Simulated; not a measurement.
Start of a relaxation of fluorite-type NiSi2 (0 0 1) on cubic KTaO3 (0 0 1) (film strained to the substrate, started from cuts of the bulks and a machine-learned relaxation), prepared with a machine-learned potential:

```xyz
29
Lattice="4.0246 0.0000 -0.0127 0.0000 4.0246 0.0080 -0.7541 0.0528 26.3774" Properties=species:S:1:pos:R:3 pbc="T T T"
K     -0.0452    -0.0224     1.1848
O      1.9857     2.0107     1.3641
K     -0.0209     0.0001     5.3265
Ta     1.9875     2.0057     3.2225
O     -0.0228     2.0100     3.3732
O      1.9897    -0.0032     3.3635
O      1.9940     2.0114     5.4468
K     -0.0111    -0.0015     9.4283
Ta     1.9924     2.0172     7.3759
O     -0.0138     2.0161     7.4620
O      1.9960    -0.0003     7.4518
O      2.0121     1.9994     9.4718
K      0.0108    -0.0216    13.3481
Ta     2.0183     1.9944    11.5027
O      0.0108     1.9964    11.4869
O      2.0163    -0.0225    11.4765
O      2.0540     1.9599    13.4778
Ni    -0.4586     0.4369    19.7031
Ni     1.4534     2.5452    17.2720
Ni    -0.3606     0.4259    24.3941
Ni     1.6071     2.3975    22.0586
Si     1.5483     0.4440    18.4745
Si    -0.4658     2.4538    18.4880
Si    -0.5168     2.1956    16.0524
Si     1.8182     0.4902    16.0386
Si     1.6423     0.3895    23.4539
Si    -0.4085     2.4346    23.4644
Si    -0.3993     2.4088    20.9755
Si     1.5985     0.3847    20.9643
```

The numbers are results of PBE (plane waves to 420 eV, PAW), not measurements. Scalar-relativistic, without spin–orbit coupling; the runs are not spin-polarised. Its k-point mesh 8×8×1, Fermi–Dirac width 0.05 eV.

Held fixed: cell quantities a, b, gamma; free forces relaxed under 0.04 eV/Å.

What does it relax into, and how much energy is released?

The energy falls by 3.995 eV, and the end has space group P1.

```xyz
29
Lattice="4.0131 -0.0022 -0.3037 -0.0031 4.0240 -0.0701 -2.6612 -0.4571 25.7502" Properties=species:S:1:pos:R:3 pbc="T T T"
K     -0.9435    -0.6864     0.7734
O      1.0801     1.3320     0.7511
K     -0.6191    -0.6060     4.8910
Ta     1.2198     1.3626     2.6084
O     -0.7685     1.3724     2.9253
O      1.2400    -0.6413     2.8075
O      1.4013     1.4096     4.8572
K     -0.2970    -0.5316     8.9971
Ta     1.5418     1.4411     6.7173
O     -0.4468     1.4487     7.0361
O      1.5613    -0.5640     6.9193
O      1.7238     1.4884     8.9674
K      0.0224    -0.5254    12.9555
Ta     1.8667     1.5063    10.8257
O     -0.1261     1.5083    11.1255
O      1.8849    -0.4874    11.0121
O      2.0404     1.6391    13.1178
Ni    -2.1808     0.7531    19.5541
Ni    -0.3796     2.5768    16.7745
Ni    -1.7526     0.8262    24.5076
Ni     0.0584     2.7931    21.8210
Si    -0.2890     0.6031    18.1106
Si    -2.2683     2.7249    18.1272
Si    -1.7288     1.4076    15.0414
Si     0.2884     0.5128    15.7608
Si     0.1687     0.8079    23.2314
Si    -1.8470     2.8188    23.3276
Si    -2.0469     2.7812    20.7388
Si    -0.0713     0.7609    20.6753
```
